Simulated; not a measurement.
Terminations of the (0001) surface of hcp Ru, measured from the surface 'clean 1x1'. Atoms come from or go to: Ag: fcc Ag, Ga: alpha gallium, Ge: germanium, I: ½ I2(g), Ir: fcc Ir, Mg: hcp Mg, Pb: fcc Pb, Pd: fcc Pd, Pt: fcc Pt, Ru: hcp Ru, V: bcc V, Zn: hcp Zn. ΔE is the energy of forming the row's surface from that one (negative: more stable at these reservoirs); the vacuum level's shift is aligned on the shared bottom. No zero-point or thermal terms. These are constructed structures in small cells; real faces may alloy, dewet or reconstruct in larger ones, and not all known structures of the face are among them. Slabs of about 11 Å, Fermi-Dirac smearing of 0.1 eV. Bottom of the slabs: a bare face, its two planes held. Relaxed from the named starts with such symmetry as they have, on meshes of like density; energies extrapolated to zero smearing; spin only where a row says so; no spin-orbit coupling, no U. Brackets mark spin-polarised runs, whose order is one that fits the cell. A dash marks a value that is undefined for that row (no clear gap, or no work function of a gapped slab) or was not read reliably on its mesh.

Computed with PBE (plane waves to 420 eV, PAW).

```csv
surface,atoms added per 1x1,ΔE per 1x1 (eV),shift of the vacuum level (eV),work function (eV)
a layer of Ir in place of the second plane,"+1 Ir, -1 Ru",0.02,0.23,5.21
a pseudomorphic layer of Pt in the other hollow,+1 Pt,-0.64,0.28,5.27
a pseudomorphic layer of Ga in the other hollow,+1 Ga,(withheld),-0.59,4.41
"(√3x√3)R30° surface alloy, Zn on one Ru site of the top plane","-0.333 Ru, +0.333 Zn",-0.27,-0.13,4.83
"(√3x√3)R30° surface alloy, Ge on one Ru site of the top plane","+0.333 Ge, -0.333 Ru",(withheld),-0.39,4.58
"a layer of V in place of the second plane [spin start, no net moment]","-1 Ru, +1 V",-0.40,-0.37,4.60
a layer of Mg in place of the third plane,"+1 Mg, -1 Ru",0.33,-0.29,4.76
"(√3x√3)R30° surface alloy, Ag on one Ru site of the top plane","+0.333 Ag, -0.333 Ru",(withheld),-0.02,4.94
"(√3x√3)R30° layer of I, one a cell, on the site that continues the host's stacking",+0.333 I,-0.74,-0.97,4.03
a layer of Ge in place of the second plane,"+1 Ge, -1 Ru",0.29,0.17,5.10
a layer of Pd in place of the third plane,"+1 Pd, -1 Ru",(withheld),-0.11,4.90
"(√3x√3)R30° surface alloy, Pb on one Ru site of the top plane","+0.333 Pb, -0.333 Ru",(withheld),-1.10,3.87
```

### Question
Fill in the missing entries.

### Answer

- a pseudomorphic layer of Ga in the other hollow, ΔE per 1x1 (eV): -0.73
- (√3x√3)R30° surface alloy, Ge on one Ru site of the top plane, ΔE per 1x1 (eV): -0.45
- (√3x√3)R30° surface alloy, Ag on one Ru site of the top plane, ΔE per 1x1 (eV): 0.05
- a layer of Pd in place of the third plane, ΔE per 1x1 (eV): 0.22
- (√3x√3)R30° surface alloy, Pb on one Ru site of the top plane, ΔE per 1x1 (eV): -0.29
